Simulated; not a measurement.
# Worked sum: energy of one form of SiB6 over another

Consider the energy of one form of SiB6 over another. The value is E(A) − E(B), in meV per atom.

A: SiB6 (R-3m), 14 atoms in the cell; this is a structure built by hand that this text hasn't matched to a measured one.
```
B6Si
1.0
    3.05090     1.76144     4.03694
   -3.05090     1.76144     4.03694
    0.00000    -3.52287     4.03694
B Si
12 2
Direct
  0.27415   0.82269   0.82269
  0.72585   0.17731   0.17731
  0.82269   0.82269   0.27415
  0.17731   0.17731   0.72585
  0.82269   0.27415   0.82269
  0.17731   0.72585   0.17731
  0.67255   0.98621   0.98621
  0.32745   0.01379   0.01379
  0.98621   0.98621   0.67255
  0.01379   0.01379   0.32745
  0.98621   0.67255   0.98621
  0.01379   0.32745   0.01379
  0.59670   0.59670   0.59670
  0.40330   0.40330   0.40330
```

B: SiB6 (Pm-3m), 7 atoms in the cell; this is a cell from a database of computed structures that this text hasn't matched to a measured one.
```xyz
7
Lattice="4.1328 0.0000 0.0000 0.0000 4.1328 0.0000 0.0000 0.0000 4.1328" Properties=species:S:1:pos:R:3 pbc="T T T"
Si     0.0000     0.0000     0.0000
B      3.3055     2.0664     2.0664
B      0.8273     2.0664     2.0664
B      2.0664     3.3055     2.0664
B      2.0664     0.8273     2.0664
B      2.0664     2.0664     3.3055
B      2.0664     2.0664     0.8273
```

Setting: static, neutral cells (PAW) whose structures rest at the PBE level. The program runs with its default PAW set. Other levels take these structures. The lattices are those relaxed with PBE, so at other levels the solids can be strained. A dispersion term (D3(BJ), or D4 for r2SCAN) was computed beside these levels and is taken off wherever the name lacks it. No phonons were computed, so the higher form may be unstable once its symmetry is let go.

Total energies of the cells in eV, at zero smearing width. They compare only within one column; the weights balance every element.

```json
[
 {"cell": "A: SiB6 (R-3m)", "atoms": "14", "weight": "+1", "r2SCAN": "-3156.05128"},
 {"cell": "B: SiB6 (Pm-3m)", "atoms": "7", "weight": "−2", "r2SCAN": "-1574.82983"}
]
```

r2SCAN: (-3156.05128) − 2 × (-1574.82983) = -6.392 eV; dividing by 14 atoms gives -457 meV/atom.

What follows from the r2SCAN value: Against the thermal energy at 300 K, k_BT = 25.9 meV, the difference of 456.5 meV per atom is 18 k_BT. To turn the order at 1000 K, where k_BT = 86.2 meV, the higher one would need 5.3 k_B per atom more entropy.
